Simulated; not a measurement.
FeS2: pressure series

The parent structure is FeS2 (space group Pnnm, No. 58; a = 4.439 Å, b = 5.409 Å, c = 3.390 Å; non-magnetic).

Cell and atoms are relaxed at each pressure.

The values are results of Kohn–Sham DFT with the PBE functional, run with PAW and 420 eV plane waves, no spin-orbit coupling, not measurements.

```csv
pressure (GPa),volume per atom (Å³/atom)
-2,13.753
0,13.565
3,13.308
7,13.004
15,12.492
30,?
50,11.042
75,10.380
100,9.870
```

Q: Fit the third-order Birch–Murnaghan form P(V) = (3B₀/2)[(V₀/V)^(7/3) − (V₀/V)^(5/3)]·[1 + (3/4)(B₀′ − 4)((V₀/V)^(2/3) − 1)] (squares taken in P) to the rows shown and predict the withheld row.

A: Least squares on the printed values gives V₀ = 13.563 Å³/atom, B₀ = 152 GPa, B₀′ = 4.5; this predicts 11.760 Å³/atom, and the run gives 11.758 Å³/atom, 0.002 lower.

Load acts through the strain it causes; cell and atoms are relaxed under it. No phonon test of stability was made. No other phases were tried under pressure. Seeded moments were not kept for the base. The final runs are not spin-polarised.
